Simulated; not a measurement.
A computed series for SiC: pressure series

Take SiC (space group P6_3mc, No. 186; a = 3.078 Å, c = 10.076 Å) as the base.

Cell and atoms are relaxed at each pressure.

The values are results of PBEsol/PAW, no spin-orbit coupling, not measurements.

Notes on the quantities. enthalpy: H = E + PV relative to the base's energy.

| change | shortest interatomic distance | enthalpy | band gap | width of the top valence band |
|---|---|---|---|---|
| base | 1.883 Å | – | 2.12 eV | 2.47 eV |
| pressure −2 GPa | 1.889 Å | -0.13 eV/atom | 2.11 eV | 2.45 eV |
| pressure −1 GPa | 1.886 Å | -0.06 eV/atom | 2.12 eV | 2.46 eV |
| pressure 3 GPa | 1.875 Å | +0.19 eV/atom | 2.12 eV | 2.49 eV |
| pressure 7 GPa | 1.865 Å | +0.44 eV/atom | 2.12 eV | 2.51 eV |
| pressure 15 GPa | 1.846 Å | +0.94 eV/atom | 2.13 eV | 2.56 eV |
| pressure 30 GPa | ? | +1.83 eV/atom | 2.13 eV | ? |
| pressure 50 GPa | 1.783 Å | +2.95 eV/atom | 2.14 eV | 2.71 eV |
| pressure 75 GPa | 1.749 Å | +4.28 eV/atom | 2.14 eV | 2.78 eV |
| pressure 100 GPa | 1.721 Å | +5.54 eV/atom | 2.15 eV | 2.84 eV |

Problem. Some entries are withheld; estimate them.

Solution. 
- pressure 30 GPa, shortest interatomic distance: 1.816 Å
- pressure 30 GPa, width of the top valence band: 2.63 eV

Load acts through the strain it causes; cell and atoms are relaxed under it. No phonon test of stability was made. No other phases were tried under pressure.
